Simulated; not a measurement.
Starting structure for a constructed model of the (0001) surface of wurtzite CdSe, Cd-terminated, 2x2 Se adatom at T4 (bottom of the slab: 2 H on 4 bottom sites).

```
CELL_PARAMETERS angstrom
      8.76567     0.00000     0.00000
     -4.38283     7.59129     0.00000
      0.00000     0.00000    31.00000
ATOMIC_POSITIONS crystal
  Se 0.33333 0.16667 0.31190
  Se 0.83333 0.16667 0.31190
  Se 0.33333 0.66667 0.31190
  Se 0.83333 0.66667 0.31190
  Cd 0.16667 0.33333 0.34058
  Cd 0.66667 0.33333 0.34058
  Cd 0.16667 0.83333 0.34058
  Cd 0.66667 0.83333 0.34058
  Se 0.16667 0.33333 0.42730
  Se 0.66667 0.33333 0.42730
  Se 0.16667 0.83333 0.42730
  Se 0.66667 0.83333 0.42730
  Cd 0.33333 0.16667 0.45598
  Cd 0.83333 0.16667 0.45598
  Cd 0.33333 0.66667 0.45598
  Cd 0.83333 0.66667 0.45598
  Se 0.33333 0.16667 0.54270
  Se 0.83333 0.16667 0.54270
  Se 0.33333 0.66667 0.54270
  Se 0.83333 0.66667 0.54270
  Cd 0.16667 0.33333 0.57137
  Cd 0.66667 0.33333 0.57137
  Cd 0.16667 0.83333 0.57137
  Cd 0.66667 0.83333 0.57137
  Se 0.16667 0.33333 0.65810
  Se 0.66667 0.33333 0.65810
  Se 0.16667 0.83333 0.65810
  Se 0.66667 0.83333 0.65810
  Cd 0.33333 0.16667 0.68677
  Cd 0.83333 0.16667 0.68677
  Cd 0.33333 0.66667 0.68677
  Cd 0.83333 0.66667 0.68677
  H  0.33333 0.16667 0.26126
  H  0.83333 0.66667 0.26126
  Se 0.16667 0.33333 0.73874
```

Level of theory: PBE (plane waves to 420 eV, PAW).

Model: 35-atom slab, 14.8 Å thick at the start with caps and adatoms, 3x3x1 mesh, Fermi-Dirac 0.025 eV, dipole correction, 8 atoms held, the rest relaxed; start symmetry kept, larger cells not searched; no spin, no spin-orbit, no U. Held atoms (counted from 1): 9, 10, 11, 12, 13, 14, 15, 16.

**Question.** Which atoms move most when this structure relaxes, how far, and what energy is gained?

**Answer.** the energy falls by 3.23 eV; 1 Se–Se bonds broke. In PBE it lies 0.04 eV a 1x1 cell over the lowest computed structure of the same composition (2x2 Se adatom at H3). Moves over a fifth of the largest (Å, atoms counted from 1):

```
atom     Δx     Δy     Δz
----  -----  -----  -----
Se25   0.00   0.00  -0.71
Cd21  -0.01   0.00  -0.60
Cd32   0.00   0.00  -0.52
Cd29  -0.39   0.22   0.10
Cd30   0.39   0.22   0.09
Cd31   0.00  -0.45   0.09
H33    0.04  -0.02   0.40
H34    0.05  -0.03   0.38
Se1   -0.03   0.02   0.31
Cd5   -0.26   0.15  -0.02
Se4   -0.03   0.02   0.28
Cd8   -0.25   0.14   0.00
Se28  -0.09   0.05   0.26
Se35   0.00   0.00   0.28
Se26   0.00  -0.11   0.25
Se27   0.09   0.06   0.25
Se2    0.03  -0.02  -0.26
Se3    0.03  -0.01  -0.26
Cd6    0.22  -0.12   0.01
Cd7    0.21  -0.13   0.01
Cd22   0.00  -0.01   0.18
Cd23   0.01   0.01   0.18
Cd24  -0.01   0.01   0.19
```

Path of the relaxation:

| step | E − E_final (eV) |
|---|---|
| 1 | 3.233 |
| 2 | 1.762 |
| 3 | 0.960 |
| 4 | 0.323 |
| 5 | 0.063 |
| 6 | 0.013 |
| 7 | 0.001 |
| 8 | 0.000 |
